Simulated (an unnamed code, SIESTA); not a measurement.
La2Cu3Ni (Pmm2, 6 atoms in the cell) computed with different codes at matched settings

Self-consistent single point.

```
La2Cu3Ni
1.0
    3.86769     0.00000     0.00000
    0.00000     4.27753     0.00000
    0.00000     0.00000     7.30738
La Cu Ni
2 3 1
Cartesian
  0.00000   2.13876   0.08009
  0.00000   0.00000   3.59618
  1.93385   0.00000   6.08939
  1.93385   0.00000   1.23948
  1.93385   2.13876   4.85071
  1.93385   2.13876   2.41260
```

Shared settings, as the unnamed code writes them: kpoints.mp_grid.grid = 6 5 3; magnetization.spin_orbit = true; scf.occupations.method = fermi_dirac; scf.occupations.width = 0.1 eV. Potentials and cutoffs stand in the table.

| code | model | pressure (GPa) | largest force (eV/Å) | cutoff |
|---|---|---|---|---|
| unnamed code | PBEsol with spin-orbit coupling, PAW files made with PBE | -2.65 | 0.036 | default |
| SIESTA | GGA PBEsol with spin-orbit coupling, numerical atomic orbitals DZP, PseudoDojo PBEsol fully relativistic norm-conserving potentials (rewritten from UPF to PSML) | – | 0.186 | grid 350 Ry |

Size of the force on each atom (eV/Å): Sizes of forces hide their directions.

```csv
code,La1,La2,Cu3,Cu4,Cu5,Ni6
unnamed code,0.010,0.009,0.013,0.028,0.036,0.014
SIESTA,0.186,0.171,0.016,0.055,0.083,0.003
```

A dash marks a value that a program does not give, or that is left out as unsure.

The spread over the programs that give each value: largest force within 0.150 eV/Å.

SIESTA uses small atom-centred bases, whose incompleteness enters pressures, forces and empty levels differently from a plane-wave cutoff.

The starting cell comes from a database of computed structures (which also holds hypothetical and non-ambient phases and stackings), without a prior relaxation at this level.

Keys are those of the unnamed code.
